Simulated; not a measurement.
An input for TaSe2 on WTe2 (WTe2 trigonal-prismatic (1H), a metastable form; TaSe2 trigonal-prismatic (1H); facing Se atop Te, which symmetry holds and which is mostly a maximum against sliding; layers strained to one cell):

Input:
```yaml
crystal:
  lattice:
    - [3.510164247, 0.0, 0.0]
    - [-1.755082124, 3.039891409, 0.0]
    - [0.0, 0.0, 28.08]
  atoms:
    - { symbol: Te, position: [0.6666667, 0.3333333, 0.3205128] }
    - { symbol: W, position: [0.3333333, 0.6666667, 0.3849715] }
    - { symbol: Te, position: [0.6666667, 0.3333333, 0.4494302] }
    - { symbol: Se, position: [0.6666667, 0.3333333, 0.5598291] }
    - { symbol: Ta, position: [0.3333333, 0.6666667, 0.6196581] }
    - { symbol: Se, position: [0.6666667, 0.3333333, 0.6794872] }
  symmetry: { detect: true }
basis:
  ecutwfc: 420
  ecutrho_ratio: 4
  xc_grid: 2
kpoints:
  mp_grid: { grid: [15, 15, 1] }
hamiltonian:
  xc: pbe
  dispersion: d3bj
  pseudopotentials: { kind: paw }
scf:
  n_extra_bands: 20
  occupations: { method: fermi_dirac, width: 0.05 }
output:
  forces: true
  eigenstates:
    kpoints:
      - [0.0, 0.0, 0]
      - [0.333333, 0.333333, 0]
      - [-0.5, 0.0, 0]
      - [0.166667, 0.166667, 0]
    e_range: [-3, 3.5]
    localisation: true
efield:
  axis: 3
  dipole_correction: true
relax:
  f_tol: 0.012
  max_steps: 80
```

All values below come from PBE+D3(BJ) (plane waves to 420 eV, PAW). No spin–orbit coupling; the runs are not spin-polarised. Its k-point mesh 15×15×1, Fermi–Dirac width 0.05 eV. A dipole correction is on.

### Question
Write the closing report of this run, without the band table and long remarks, to eight decimals at most.

### Answer
```
SCF converged after 4 iterations
Free energy (F): -45220.110009 eV
Harris-Foulkes:  -45220.110009 eV  (|F-HF|=8.44e-8)
Internal energy: -45220.086491 eV  (E = F + TS)
E sigma→0 (E₀):  -45220.098250 eV
Entropy (-TS):   -0.023518 eV (-3.920 meV/atom)
Fermi energy:    2.994481 eV
Dipole field:    D = -0.028863 V/Å  (p = -0.047793 e·Å, saw-weighted, corrected)
Work function:   Φ+ = 5.4690 eV   Φ− = 4.6585 eV
Levels:          The Fermi level and band energies are counted from a zero that moves with the ramp; work functions are not
--- Per-component energies (eV) ---
  E_band       = -2291.675699
  E_kinetic    = 1415.537258
  E_local      = -98155.074286  (includes V_loc(G=0)·N_el)
  E_nonlocal   = -1795.918701
  E_hartree    = 48826.672461
  E_xc         = -942.822406
  E_vxc        = -848.115468  (∫ρ·V_xc dr)
  E_paw        = -30107.317280  (= ΣΔE_a)
  E_vpaw       = -561.515874  (= ΣTr[D̂ρ^β])
  E_aug_tail   = -0.001394  (compensation charges beyond the density's cutoff)
  E_efield     = 0.000690  (sawtooth field / dipole correction)
  E_vefield    = 0.068589  (∫n·V_field dr)
  E_ewald      = 35541.199978
  E_disp       = -2.362810  (pairwise vdW)
  E_smearing   = -0.023518  (= −TS)
  E_closure    = 0.000000  (closes the sum)
  Σ components = -45220.110009   (vs F -45220.110009, Δ=0.00e0)
--- Forces (eV/Å), atoms counted from 1 ---
  atom   1  Te    0.00000000     0.00000000     0.00078707
  atom   2  W     0.00000000     0.00000000     0.00153320
  atom   3  Te    0.00000000    0.00000000    -0.00074037
  atom   4  Se     0.00000000    0.00000000    -0.01019594
  atom   5  Ta    0.00000000     0.00000000     0.00720690
  atom   6  Se     0.00000000    0.00000000     0.00140839
  max |Σ_I F_I| component: 7.47e-7 eV/Å
--- Relaxed structure (6 steps of the walk, 6 accepted, 0 SCFs on fresh bases) ---
  F+E_penalty+E_count = -45220.11000904 eV   max|allowed force component| = 1.020e-2 eV/Å
  atoms:
    - { symbol: Te, position: [0.66666667, 0.33333333, 0.30916413] }
    - { symbol: W, position: [0.33333333, 0.66666667, 0.37413430] }
    - { symbol: Te, position: [0.66666667, 0.33333333, 0.43911999] }
    - { symbol: Se, position: [0.66666667, 0.33333333, 0.57161466] }
    - { symbol: Ta, position: [0.33333333, 0.66666667, 0.63034288] }
    - { symbol: Se, position: [0.66666667, 0.33333333, 0.68951294] }
```

Cost: about 5 core-minutes (a rough figure).
